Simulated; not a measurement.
# What pressure 50 GPa does to GeTe

Take GeTe (space group R3m, No. 160; a = 4.227 Å, c = 10.920 Å (hexagonal axes)) as the base.

One thing is altered: a hydrostatic pressure of 50 GPa.

Computed with PBE (plane waves to 420 eV, PAW, no spin-orbit coupling). Settings: 10×10×10 k-points, 0.05 eV Fermi–Dirac smearing.

- Volume per atom = 17.76 Å³ (base 28.16 Å³)
- Density = 9.36 g/cm³ (base 5.90 g/cm³)
- Shortest interatomic distance = 260.9 pm (base 285.2 pm)
- Enthalpy H = E + PV relative to the base's energy = +6.57 eV/atom
- Band gap = zero (an upper bound: an edge found on the path is not a true extremum; the base alone) (base 0.62 eV)

Final structure:

```
GeTe
1.0
    1.84471     1.06504     3.01270
   -1.84471     1.06504     3.01270
    0.00000    -2.13009     3.01270
Ge Te
1 1
Direct
  0.25000   0.25000   0.25000
  0.75000   0.75000   0.75000
```

Cost of the whole job for the changed cell (relaxation, final SCF and bands): about 50 core-seconds (a rough figure).

The mesh was chosen for an insulator and is coarse for the gapless case. Spin-orbit coupling, missing from the scalar runs, can matter with Te. Load acts through the strain it causes; cell and atoms are relaxed under it. Stability against distortions was not tested. No other phases were tried under pressure. All final runs are without spin polarisation. Along this pressure series the structure jumps between pressure 7 GPa and pressure 15 GPa; cells beyond that are another form of it.

The program is an electronic-structure code.
